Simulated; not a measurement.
Take Hf in the hcp (Mg type) structure (space group P6_3/mmc, No. 194; a = 3.2040 Å, c = 5.0726 Å; relaxed with 0.1 eV smearing) as the base. Axes: x lies along a and z along c of the hexagonal cell.

The values are results of plane-wave PAW DFT at the PBE level (unnamed code 420 eV), no spin-orbit coupling, not measurements.

Strains are applied to the cell and any free atomic positions relax.

One change was made to it. Results:

The shortest interatomic distance goes up by 0.062 Å (3.139 Å → 3.201 Å); the pressure (mean of the normal stresses, compression positive) goes from zero to -3.0 GPa; the energy rises by 12 meV/atom.

Task: What was done to the base?
A. uniaxial strain ε_zz = −0.50 %
B. uniaxial strain ε_zz = +1.50 %
C. uniaxial strain ε_zz = +2.00 %
D. uniaxial strain ε_zz = +3.00 %

Result: D, uniaxial strain ε_zz = +3.00 %. For comparison, the energy relative to the base in the other runs: uniaxial strain ε_zz = +2.00 % gives +5.3 meV/atom; uniaxial strain ε_zz = −0.50 % gives +0.3 meV/atom; uniaxial strain ε_zz = +1.50 % gives +3.0 meV/atom.

Stability against distortions was not tested. The final runs are not spin-polarised.
